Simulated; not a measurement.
**Bi4Te3 (R-3m, No. 166, 7 atoms in the cell; start COD 9011203)**

These are r²SCAN+rVV10 (plane waves, PAW) values and carry that method's errors.

Run with plane-wave cutoff 560 eV, 10×10×10 k mesh, Fermi–Dirac smearing 0.01 eV, scalar-relativistic PAW data made under PBE.

Cell (relaxed at this level):

Bi4Te3 is taken in the trigonal space group R-3m, hexagonal axes (No. 166), Pearson symbol hR7. Lattice parameters: a = b = 4.448 Å, c = 42.734 Å, α = β = 90.00°, γ = 120.00°. Bi1 on 6c has 3 Te at 3.077 Å and 3 Te at 3.256 Å (octahedral). Bi2 on 6c has 3 Bi at 3.048 Å and 3 Te at 3.657 Å (octahedral). Te1 on 3a is surrounded by 6 Bi at 3.256 Å (octahedral). Te2 on 6c sees 3 Bi at 3.077 Å and 3 Bi at 3.657 Å (octahedral). (Neighbours: up to the widest gap in distance over summed covalent radii, below 1.35, at either atom; cation-cation and far metal-metal contacts left out.)
(The calculation used a cell of 7 atoms; values per cell refer to that cell.)

For Bi4Te3 (R-3m, No. 166, 7 atoms in the cell; start COD 9011203), the direct gap at Γ is 0.72 eV.

Note: the relaxation could not lower the start's symmetry, so the cell can be a saddle point above a distorted one.

Spin–orbit coupling is not included; with bismuth it can change the gap at Γ strongly. The smallest direct gap on the k mesh is 0.04 eV, away from Γ; between mesh points the bands may come closer or touch, so this doesn't show a semiconductor.

Computed values are for the static lattice.

Computing time: about 14 core-minutes (a rough figure).
